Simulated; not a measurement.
## Response to strain in HfSi

Take HfSi (space group Pnma, No. 62) as the base.

```xyz
8
Lattice="6.8999 0.0000 0.0000 0.0000 3.7924 0.0000 0.0000 0.0000 5.2492" Properties=species:S:1:pos:R:3 pbc="T T T"
Hf     4.6613     0.9481     1.9621
Hf     2.2385     2.8443     3.2872
Hf     5.6885     2.8443     4.5867
Hf     1.2114     0.9481     0.6625
Si     3.7487     0.9481     4.5130
Si     3.1512     2.8443     0.7362
Si     6.6011     2.8443     1.8884
Si     0.2987     0.9481     3.3608
```

Cartesian axes are those of the cell as printed.

Strains are applied to the cell and any free atomic positions relax; under biaxial strain the out-of-plane vector relaxes too; under stress the whole cell relaxes.

Level of theory: Kohn–Sham DFT with the PBE functional, run with PAW and 420 eV plane waves, scalar-relativistic without spin-orbit coupling, earlier PAW set.

Notes on the quantities. pressure: mean of the normal stresses, compression positive.

```json
[
 {"case": "base", "pressure": "0.0 GPa", "volume per atom": "17.17 Å³", "space group": "Pnma (No. 62)"},
 {"case": "biaxial strain −2.92 %, plane normal [001], relaxed out of plane", "pressure": "7.0 GPa", "volume per atom": "16.44 Å³", "space group": "Pnma (No. 62)"},
 {"case": "biaxial strain −2.01 %, plane normal [001], relaxed out of plane", "pressure": "4.6 GPa", "volume per atom": "16.66 Å³", "space group": "Pnma (No. 62)"},
 {"case": "biaxial strain +2.27 %, plane normal [001], relaxed out of plane", "pressure": "-4.2 GPa", "volume per atom": "17.75 Å³", "space group": "Pnma (No. 62)"},
 {"case": "isotropic strain −2.70 %", "pressure": "14.6 GPa", "volume per atom": "15.82 Å³", "space group": "Pnma (No. 62)"},
 {"case": "isotropic strain −0.83 %", "pressure": "3.9 GPa", "volume per atom": "16.75 Å³", "space group": "Pnma (No. 62)"},
 {"case": "isotropic strain +0.20 %", "pressure": "-0.9 GPa", "volume per atom": "17.27 Å³", "space group": "Pnma (No. 62)"},
 {"case": "uniaxial stress, 5 GPa tension along x", "pressure": "–", "volume per atom": "17.39 Å³", "space group": "Pnma (No. 62)"},
 {"case": "tensor shear ε_xy = −2.27 %", "pressure": "0.5 GPa", "volume per atom": "17.16 Å³", "space group": "P2_1/c (No. 14)"}
]
```

Without a gap, meshes like the base's 7×12×9 leave anisotropic stresses uncertain by several tenths of a GPa, and small strain energies with them. Beyond what the load breaks, stability against distortions was not tested. All final runs are without spin polarisation.
